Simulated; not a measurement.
A junction of AlAs and InP (zinc blende or diamond type) with the (111) plane, the lattice of AlAs, plain interfaces has a valence offset of +0.42 eV and a conduction offset of -0.47 eV (InP less AlAs; cell of 4/5 layers).

Plane-wave PAW runs of the program at 420 eV without spin–orbit coupling: superlattices relaxed at PBE give the line-up of the potential, and HSE06 the edges of the strained bulks, on coarser meshes and at the points of PBE's edges. Conduction edges are the lowest valleys, and lattices are PBE's, which mostly lie over measured ones. Materials are held in the type named, stable or not, and perovskites are cubic and untilted by symmetry.

The pair is picked from cases where an offset moves by 0.05 eV or more; larger jumps than 0.2 eV per 1 % of strain, or 0.6 eV, are left out as doubtful line-ups.

Q: How do they change on going to PBE's lattice of Ge, all else kept? It widens the in-plane repeat from 4.051 to 4.075 Å.

A: The valence offset moves by -0.08 eV to +0.34 eV, and the conduction offset stays within 0.05 eV, at -0.50 eV. This is the response to PBE's wider lattice: the measured lattices of AlAs and Ge are nearly equal, so real substrates of the two would strain the layers almost alike.
